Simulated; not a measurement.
The reference is CdI2 in the CdI2 type structure (space group P-3m1, No. 164; a = 4.242 Å, c = 6.822 Å; layered, stacked along the Cartesian z axis). Axes: x lies along a and z along c of the hexagonal cell.

Level of theory: PBE-D3(BJ), without spin-orbit coupling.

One thing is altered: an isotropic linear strain of −1.50 %; the atoms relax in the strained cell.

### Question
Predict the stress tensor and what it implies for the stiffness.

### Answer
Stress of the strained cell less that of the base (GPa, compression positive):
```
   1.12    0.00    0.00
   0.00    1.12    0.00
   0.00    0.00    0.74
```

Then B = −ΔP/(ΔV/V₀) with ΔV/V₀ = -0.0443 gives secant stiffness values (nonlinear terms included at this strain): B (at held cell shape, above the free-shape value) ≈ 22 GPa.

As a check, the harmonic strain energy −½ V₀ Δσ:ε is 5.0 meV/atom; the computed energy rise is 4.6 meV/atom.

Stability against distortions was not tested.
